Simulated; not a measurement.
The parent structure is BP in the zinc blende structure (space group F-43m, No. 216).

BP is taken in the cubic space group F-43m (No. 216), the zinc blende structure, Pearson symbol cF8. Cell: a = b = c = 4.5202 Å, α = β = γ = 90.00°. P on 4c has 4 B at 1.957 Å (tetrahedral). B on 4a is surrounded by 4 P at 1.957 Å (tetrahedral). (Neighbours: up to the widest gap in distance over summed covalent radii, below 1.35, at either atom.)
(The calculation used a cell of 2 atoms; values per cell refer to that cell.)

Levels (PAW, earlier PAW set): PBEsol (420 eV, spin-orbit coupling left out); HSE06 (420 eV, scalar-relativistic without spin-orbit coupling).

Its gap is 1.11 eV with PBEsol and 1.94 eV with HSE06.

Modification: Bi takes the place of P on all its sites; the structure is relaxed again.

With PBEsol the gap becomes 0.43 eV.

### Question
If the HSE06 correction stayed the same, what would the HSE06 gap be, and what does the HSE06 run give?

### Answer
A rigid correction of +0.83 eV gives 1.26 eV. The HSE06 run gives 1.00 eV, so the correction itself changes by -0.26 eV.

Single points use the geometry relaxed with PBEsol. The hybrid gap comes from the SCF mesh plus the semilocal run's edge points and a few special points and is an upper bound. With Bi present, leaving out spin-orbit coupling can change the band edges. No phonon test of stability was made. As relaxed here, BiB is a hypothetical phase, not in the database extracts checked.
